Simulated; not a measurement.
**TlSnCl3: element substitutions**

The reference is TlSnCl3 in the cubic perovskite structure (space group Pm-3m, No. 221).

```xyz
5
Lattice="5.5077 0.0000 0.0000 0.0000 5.5077 0.0000 0.0000 0.0000 5.5077" Properties=species:S:1:pos:R:3 pbc="T T T"
Tl     0.0000     0.0000     0.0000
Sn     2.7538     2.7538     2.7538
Cl     0.0000     2.7538     2.7538
Cl     2.7538     2.7538     0.0000
Cl     2.7538     0.0000     2.7538
```

Each row replaces one element on all its sites; cell and atoms are relaxed.

Computed with r2SCAN, scalar-relativistic without spin-orbit coupling.

Candidates:
(a) Sn → Pd
(b) Tl → Hg
(c) Sn → Sb

For the base:

* **Lattice parameter a**: 5.508 Å

Question: Order them by lattice parameter a, highest first.

Answer: (c) Sn → Sb (5.472 Å), (b) Tl → Hg (5.252 Å), (a) Sn → Pd (4.923 Å)

Swap products start from the parent's structure and symmetry; they can be hypothetical, and stability was not tested. No Hubbard U is applied, and the spin state is the run's own (TlPdCl3 without spin polarisation); correlation may make the real material an antiferromagnetic insulator. Run without spin polarisation: SnHgCl3 (odd electron count) and TlSbCl3 (odd electron count). TlSnCl3 in this structure type is a model phase that may not exist.
